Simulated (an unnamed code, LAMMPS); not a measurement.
Amorphous Si, 512 atoms, melt quenched at 1 K/ps, density 0.99 of the crystal's. Cell 21.95 × 21.95 × 21.95 Å, Si512, 512 atoms. Prepared with LAMMPS with Tersoff's 1989 multicomponent potential (SiCGe.tersoff): melt at 4000 K, cooled from 2800 to 500 K at 1 K/ps at fixed volume, minimised. 

Basis: localised support functions (accuracy medium) on a full density matrix. k-points: zone centre alone; occupations: Fermi-Dirac, 0.030 eV; spin polarisation not allowed. Spin-orbit coupling is left out.

Question: What energy, gap and bonding does PBE, support functions at accuracy medium on the grid of 420 eV (unnamed code) give?

Answer: 
- energy over the perfect crystal(s), per atom = 0.193 eV/atom
- electronic character of the cell = no gap resolved at this smearing
- coordination (neighbours within 2.817 Å) = 1.2 % 3-fold, 93.0 % 4-fold, 5.9 % 5-fold
- Si-Si bonds, mean ± spread = 2.396 ± 0.066 Å
- bond angles, mean ± spread = 108.9° ± 12.4°
- pressure = -0.84 GPa
